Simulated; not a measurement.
Input:

End structure of H on the unreconstructed (101) (indexed on the two-atom tetragonal cell) surface of TiAl (top plane Al + Ti), one in a 2x1 cell, started at the site 'bridge Ti-Ti (span 2.8 Å)':

```
CELL_PARAMETERS angstrom
      5.65099     0.00000     0.00000
      0.00000     4.95231     0.00000
      0.00000     0.00000    26.00000
ATOMIC_POSITIONS crystal
  Al 0.00000 0.66085 0.36361
  Al 0.50000 0.66085 0.36361
  Ti 0.25000 0.16285 0.36891
  Ti 0.75000 0.16285 0.36891
  Al 0.00000 0.34787 0.45491
  Al 0.50000 0.34787 0.45491
  Ti 0.25000 0.84801 0.45596
  Ti 0.75000 0.84801 0.45596
  Al 0.00000 0.02588 0.54459
  Al 0.50000 0.02405 0.54522
  Ti 0.25001 0.52549 0.54439
  Ti 0.74999 0.52549 0.54439
  Al 0.00000 0.71236 0.63620
  Al 0.50000 0.71162 0.63598
  Ti 0.24438 0.20643 0.63118
  Ti 0.75562 0.20643 0.63118
  H  0.00000 0.36598 0.67294
```

Slab: 17 atoms, 7.1 Å thick at the start under the adsorbate (thin: gaps and levels are the slab's own); k 5x6x1, smearing 0.1 eV, dipole-corrected; 8 atoms held, the rest relaxed; held to the start's symmetry, so lower structures may exist; no spin, no spin-orbit, no U, no dispersion correction.

Negative values mean binding.

**Question.** Give the work function of the top face at the level PBE.

**Answer.** 4.32 eV

**Question.** What adsorption energy against ½ H2(g) does PBE give?

**Answer.** -0.91 eV

**Question.** Estimate the change of the work function that PBE returns for this input.

**Answer.** 0.018 eV
